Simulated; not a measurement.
Zinc-blende BN (cubic when unstressed, R3m under the [111] stress), PBE, rigid bands: Condition of this run: uniaxial stress along [111] of -9 GPa (compression positive) (the target of the relaxation). band gap 4.45 eV, N_c = 2.17e19 cm⁻³ and N_v = 5.69e19 cm⁻³ at 300 K, conductivity masses of 0.392 mₑ (electrons) and 0.703 mₑ (holes). Take k_BT = 0.02585 eV.

Find the intrinsic carrier density and the intrinsic Fermi level.

n_i = √(N_c N_v) exp(−E_g/2k_BT) = 3.51e19 × exp(−86.07) = 1.5e-18 cm⁻³. The level lies (k_BT/2) ln(N_v/N_c) = 12 meV from mid-gap (positive towards the conduction band). Each 0.1 eV added to the gap lowers n_i by a factor of 6.9.

What thermal injection velocity √(2k_BT/πm) limits a ballistic channel?

8.59e6 cm/s for electrons and 6.42e6 cm/s for holes, a ratio of √(m_h/m_e) = 1.34, for dilute carriers.

A film of it is 3 nm thick. Estimate the confinement energies in an infinite well.

ħ²π²/(2m t²) = 0.376 eV·nm²/(m/mₑ × t²) gives 107 meV for electrons and 59.4 meV for holes, so the gap would widen to about 4.62 eV. Finite barriers and nonparabolic bands lower this, and with several valleys or bands the heaviest mass along the normal sets the lowest level, not this average.

Rigid, parabolic bands with the computed gap; masses take one relaxation time for all states. Spin-orbit coupling is left out. Geometry: cell and atoms relaxed with PBEsol.
